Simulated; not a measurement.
Consider Lu in the hcp (Mg type) structure (space group P6_3/mmc, No. 194; a = 3.5062 Å, c = 5.4820 Å; relaxed with 0.1 eV smearing). Axes: x lies along a and z along c of the hexagonal cell.

Computed with PBE, no SOC.

Perturbation: tensor shear ε_xz = +1.14 % (engineering shear γ = 0.0228); the atoms relax in the strained cell.

### Question
Predict the stress tensor and what it implies for the stiffness.

### Answer
Stress of the strained cell less that of the base (GPa, compression positive):
```
    0.0     0.0    -0.7
    0.0     0.0     0.0
   -0.7     0.0     0.0
```

Then −Δσ/γ with γ = 2ε = 0.0228 gives relaxed-ion elastic constants: C55 ≈ 31 GPa.

Whether these cells are dynamically stable was not tested.
